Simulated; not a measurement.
A structure of fcc Pd (0 0 1) on 3C silicon carbide (0 0 1) (film strained to the substrate, started from cuts of the bulks and a machine-learned relaxation) off equilibrium:

```yaml
crystal:
  lattice:
    - [6.19426, 0.00000, 0.00159]
    - [0.00000, 6.19426, -0.01155]
    - [0.26485, 1.75794, 24.87142]
  atoms:
    - { symbol: C, position: [0.99418, 0.22777, 0.08476] }
    - { symbol: C, position: [0.49434, 0.22219, 0.08543] }
    - { symbol: C, position: [0.99714, 0.72852, 0.08322] }
    - { symbol: C, position: [0.49724, 0.71933, 0.08324] }
    - { symbol: C, position: [0.98793, 0.17750, 0.25968] }
    - { symbol: C, position: [0.48806, 0.17749, 0.26025] }
    - { symbol: C, position: [0.98782, 0.67772, 0.26024] }
    - { symbol: C, position: [0.48796, 0.67757, 0.26087] }
    - { symbol: C, position: [0.24219, 0.94972, 0.17195] }
    - { symbol: C, position: [0.74167, 0.94895, 0.17187] }
    - { symbol: C, position: [0.24178, 0.45252, 0.17212] }
    - { symbol: C, position: [0.74209, 0.45149, 0.17213] }
    - { symbol: C, position: [0.97980, 0.13639, 0.43988] }
    - { symbol: C, position: [0.47988, 0.12944, 0.43592] }
    - { symbol: C, position: [0.98071, 0.63382, 0.43620] }
    - { symbol: C, position: [0.48087, 0.63001, 0.43352] }
    - { symbol: C, position: [0.23232, 0.90681, 0.34844] }
    - { symbol: C, position: [0.73664, 0.90643, 0.34850] }
    - { symbol: C, position: [0.23158, 0.40299, 0.34840] }
    - { symbol: C, position: [0.73541, 0.40270, 0.34853] }
    - { symbol: Si, position: [0.99392, 0.96337, 0.12880] }
    - { symbol: Si, position: [0.49371, 0.95687, 0.12858] }
    - { symbol: Si, position: [0.99382, 0.46707, 0.12884] }
    - { symbol: Si, position: [0.49390, 0.46178, 0.12905] }
    - { symbol: Si, position: [0.74825, 0.19538, 0.04082] }
    - { symbol: Si, position: [0.25280, 0.27840, 0.04299] }
    - { symbol: Si, position: [0.74544, 0.69625, 0.04041] }
    - { symbol: Si, position: [0.24457, 0.78692, 0.03752] }
    - { symbol: Si, position: [0.98619, 0.91657, 0.30392] }
    - { symbol: Si, position: [0.48643, 0.91651, 0.30476] }
    - { symbol: Si, position: [0.98521, 0.41483, 0.30385] }
    - { symbol: Si, position: [0.48566, 0.41449, 0.30471] }
    - { symbol: Si, position: [0.73933, 0.18812, 0.21597] }
    - { symbol: Si, position: [0.24058, 0.18896, 0.21598] }
    - { symbol: Si, position: [0.73914, 0.68840, 0.21657] }
    - { symbol: Si, position: [0.24058, 0.68904, 0.21665] }
    - { symbol: Si, position: [0.02173, 0.86589, 0.48130] }
    - { symbol: Si, position: [0.51704, 0.86512, 0.47812] }
    - { symbol: Si, position: [0.94115, 0.38427, 0.48600] }
    - { symbol: Si, position: [0.44028, 0.37585, 0.47632] }
    - { symbol: Si, position: [0.73750, 0.14293, 0.39291] }
    - { symbol: Si, position: [0.22668, 0.14302, 0.39273] }
    - { symbol: Si, position: [0.73635, 0.64301, 0.39103] }
    - { symbol: Si, position: [0.22851, 0.64335, 0.39089] }
    - { symbol: Pd, position: [0.90436, 0.40752, 0.63823] }
    - { symbol: Pd, position: [0.50174, 0.59847, 0.63799] }
    - { symbol: Pd, position: [0.69915, 0.00348, 0.63868] }
    - { symbol: Pd, position: [0.30255, 0.20944, 0.63896] }
    - { symbol: Pd, position: [0.09515, 0.79402, 0.63999] }
    - { symbol: Pd, position: [0.01033, 0.11282, 0.55958] }
    - { symbol: Pd, position: [0.63615, 0.33018, 0.55281] }
    - { symbol: Pd, position: [0.78566, 0.74458, 0.54874] }
    - { symbol: Pd, position: [0.38735, 0.91694, 0.56140] }
    - { symbol: Pd, position: [0.20734, 0.50354, 0.54679] }
    - { symbol: Pd, position: [0.89224, 0.36324, 0.80166] }
    - { symbol: Pd, position: [0.49204, 0.56312, 0.79987] }
    - { symbol: Pd, position: [0.69291, 0.96552, 0.80020] }
    - { symbol: Pd, position: [0.29323, 0.16047, 0.80028] }
    - { symbol: Pd, position: [0.09236, 0.76321, 0.80158] }
    - { symbol: Pd, position: [0.99667, 0.08340, 0.71920] }
    - { symbol: Pd, position: [0.59840, 0.28349, 0.71968] }
    - { symbol: Pd, position: [0.79531, 0.68336, 0.72066] }
    - { symbol: Pd, position: [0.39545, 0.88312, 0.71886] }
    - { symbol: Pd, position: [0.19591, 0.48234, 0.72101] }
    - { symbol: Pd, position: [0.88094, 0.33958, 0.96082] }
    - { symbol: Pd, position: [0.47308, 0.51630, 0.97932] }
    - { symbol: Pd, position: [0.70319, 0.94056, 0.96857] }
    - { symbol: Pd, position: [0.28023, 0.09247, 0.96807] }
    - { symbol: Pd, position: [0.08701, 0.70959, 0.95770] }
    - { symbol: Pd, position: [0.98872, 0.04420, 0.88166] }
    - { symbol: Pd, position: [0.58426, 0.24330, 0.88328] }
    - { symbol: Pd, position: [0.78001, 0.64510, 0.88112] }
    - { symbol: Pd, position: [0.39541, 0.84038, 0.88193] }
    - { symbol: Pd, position: [0.19674, 0.43689, 0.88139] }
```

Calculation: PBE (plane waves to 420 eV, PAW). Spin–orbit coupling is left out; the runs are not spin-polarised. Its k-point mesh 4×4×1, Fermi–Dirac width 0.05 eV.

Question: What forces act on the atoms (eV/Å, in the order given), and what is the pressure?

Answer: 
```
atom      Fx      Fy      Fz
----  ------  ------  ------
C1     0.260   0.151   0.328
C2     0.725  -0.121   0.663
C3    -0.134  -0.316   0.417
C4    -0.733   0.487   0.783
C5     0.000  -0.037  -0.008
C6    -0.001  -0.014  -0.027
C7    -0.004  -0.018   0.043
C8     0.006   0.000   0.010
C9    -0.002  -0.115   0.301
C10    0.001   0.188   0.335
C11    0.037  -0.203   0.347
C12   -0.041   0.193   0.328
C13    0.115  -0.001  -0.690
C14   -0.061   0.106  -0.364
C15    0.021  -0.170  -0.419
C16    0.024   0.509  -0.388
C17   -0.148  -0.096  -0.235
C18   -0.166  -0.042  -0.209
C19    0.192   0.025  -0.311
C20    0.138   0.040  -0.279
Si21  -0.001  -0.020  -0.387
Si22   0.030   0.143  -0.318
Si23   0.008  -0.062  -0.426
Si24  -0.012  -0.004  -0.308
Si25  -0.621   0.543  -0.149
Si26  -0.343  -0.738  -0.684
Si27   0.347   0.621  -0.667
Si28   0.781  -0.814   0.161
Si29   0.023   0.059   0.002
Si30   0.005   0.091   0.020
Si31   0.040  -0.013   0.037
Si32  -0.034  -0.009   0.020
Si33   0.054   0.034  -0.022
Si34  -0.055   0.069  -0.010
Si35   0.087  -0.008  -0.042
Si36  -0.088   0.003  -0.057
Si37  -0.483   0.606   0.474
Si38  -0.526  -0.240   0.267
Si39   0.448  -0.568  -0.242
Si40   0.614  -0.273   0.793
Si41  -0.158   0.087   0.390
Si42   0.139   0.027   0.363
Si43  -0.150   0.052   0.227
Si44   0.181  -0.040   0.251
Pd45  -0.091  -0.041  -0.049
Pd46   0.051   0.001   0.035
Pd47  -0.072   0.005  -0.001
Pd48   0.087  -0.052  -0.080
Pd49   0.001   0.008  -0.093
Pd50  -0.056  -0.053   0.273
Pd51  -0.062  -0.183   0.130
Pd52  -0.050  -0.287   0.344
Pd53  -0.136   0.103  -0.222
Pd54   0.118   0.332   0.230
Pd55   0.015  -0.059  -0.038
Pd56   0.020  -0.009  -0.013
Pd57  -0.048  -0.003   0.034
Pd58   0.031   0.023   0.035
Pd59  -0.005   0.019  -0.032
Pd60  -0.017   0.003   0.055
Pd61  -0.042   0.021  -0.020
Pd62   0.036  -0.036  -0.032
Pd63   0.037  -0.012   0.045
Pd64  -0.007  -0.010  -0.004
Pd65   0.214  -0.009  -0.059
Pd66   0.102  -0.056  -0.428
Pd67  -0.172  -0.093  -0.140
Pd68  -0.054   0.082  -0.237
Pd69  -0.380   0.177  -0.108
Pd70  -0.015   0.010  -0.113
Pd71  -0.004  -0.083  -0.015
Pd72  -0.005   0.074   0.067
Pd73  -0.018   0.089   0.046
Pd74   0.010  -0.074   0.074
```

Pressure: -0.73 GPa.
